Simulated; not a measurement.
Base system: Se (space group P3_121, No. 152; made of chains).

```xyz
3
Lattice="4.5345 0.0000 0.0000 -2.2673 3.9270 0.0000 0.0000 0.0000 5.0415" Properties=species:S:1:pos:R:3 pbc="T T T"
Se     0.9892     0.0000     4.2012
Se    -0.4946     0.8566     0.8402
Se     1.7727     3.0704     2.5207
```

Cartesian axes are those of the cell as printed.

Method: PBE, no spin-orbit coupling.

Strains are applied to the cell and any free atomic positions relax; under biaxial strain the out-of-plane vector relaxes too.

One change was made to it. Results:

| quantity | base | after |
|---|---|---|
| band gap | 1.04 eV | 1.27 eV |
| smallest direct gap | 1.24 eV | 1.39 eV |

Q: What was done to the base?
(A) tensor shear ε_xy = −0.91 %
(B) biaxial strain +0.95 %, plane normal [001], relaxed out of plane
(C) isotropic strain +5.55 %
(D) isotropic strain +0.51 %

A: A, tensor shear ε_xy = −0.91 %. For comparison, the band gap in the other runs: biaxial strain +0.95 %, plane normal [001], relaxed out of plane gives 1.09 eV; isotropic strain +0.51 % gives 1.02 eV; isotropic strain +5.55 % gives 0.72 eV.

Whether these cells are dynamically stable was not tested. No dispersion term is included, though the crystal is made of layers, chains or molecules, so its spacings can come out too wide.
